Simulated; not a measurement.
## How the lattice parameter c of WTe2 (P6₃/mmc, No. 194, 6 atoms in the cell; start mp-1019322; another space group than a measured phase of this formula) moves with the method

No measured value is used here.

```
level (code)         value (Å)
-------------------  ---------
LDA            13.826
PBE            15.387
PBEsol         14.067
PBE-D3(BJ)     13.736
PBE-D4         13.757
```

Density-functional levels without +SOC have no spin–orbit coupling. LDA, PBE, PBEsol, PBE-D3(BJ), PBE-D4: the relaxation could not lower the start's symmetry, so the cell can be a saddle point above a distorted one. PBE-D3(BJ), PBE-D4: a distance lies near a switch of the dispersion term, which can move the cell. The program's density-functional and Hartree–Fock values are scalar-relativistic unless marked +SOC, with PAW data made under PBE.

A start named mp-… is a Materials Project structure, which need not be a measured phase.

The program is a quantum-chemistry and plane-wave code.
